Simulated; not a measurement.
Take WSe$_{2}$ in the 2H-MoS2 type structure (space group P6_3/mmc, No. 194; a = 3.2305 Å, c = 12.4113 Å; layered, stacked along the Cartesian z axis) as the base.

The change: the layers are restacked (two layers a cell, both turned the same way, unlike in 2H, second shifted by a/√3 one way, start P-6m2; a/√3 is a third of the long diagonal of a hexagonal layer's cell, and shifts in brackets are in units of the in-plane vectors) and relaxed.

Levels (PAW): PBEsol-D3(BJ) (420 eV, no SOC); r2SCAN (500 eV, spin-orbit coupling left out).

The geometry is relaxed with PBEsol-D3(BJ).

| Property | Value |
|---|---|
| PBEsol-D3(BJ) smallest direct gap | 1.66 eV |
| PBEsol-D3(BJ) width of the top valence band | 1.63 eV |
| PBEsol-D3(BJ) band gap | 0.71 eV |
| PBEsol-D3(BJ) gap character | indirect, Γ → K–Γ (41 % along) |

**Question.** Predict the smallest direct gap, width of the top valence band, band gap and gap character from r2SCAN.

**Answer.** The smallest direct gap increases by 0.13 eV (1.66 eV → 1.79 eV); the width of the top valence band goes up by 0.10 eV to 1.73 eV; the band gap rises by 0.15 eV to 0.86 eV; the gap character (in this cell's own zone, which can be folded) stays indirect, Γ → K–Γ (41 % along).

Single points use the geometry relaxed with PBEsol-D3(BJ). With W present, leaving out spin-orbit coupling can change the band edges. Stability against distortions was not tested. Labels are those of the standard path for the cell's own space group.
